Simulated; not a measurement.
Start from a 16-atom supercell of AlP in the zinc blende structure (space group F-43m, No. 216; a = 5.470 Å) at its relaxed geometry.

All numbers come from Kohn–Sham DFT with the PBEsol functional, run with PAW and 420 eV plane waves, no spin-orbit coupling, earlier PAW set.

Before the change:

- Pressure: 0.0 GPa
- Mean distance from the defect site to its nearest host atoms: 2.37 Å

Perturbation: one P atom is replaced by Co, atoms relaxed at fixed cell, starting from a slightly rattled geometry.

Tabulated Pauling electronegativity and covalent radius: P 2.19, 1.07 Å; Co 1.88, 1.26 Å.

Q: What happens to the pressure, mean distance from the defect site to its nearest host atoms and largest displacement of a host atom from its site in the perfect cell?

A: The pressure goes from zero to -0.5 GPa; the mean distance from the defect site to its nearest host atoms is nearly the same (2.37 Å against 2.36 Å); the largest displacement of a host atom from its site in the perfect cell is 0.02 Å.

The magnetic state is the one reached from the starting moments; the real material's order can differ, and small cells can't hold many antiferromagnetic ones. In so small a cell the defect repeats every few ångströms: this is an ordered compound, not a dilute defect. Seeded moments were not kept for Co on a P site. The defect cell is spin-polarised and ends with 0.0 μB.
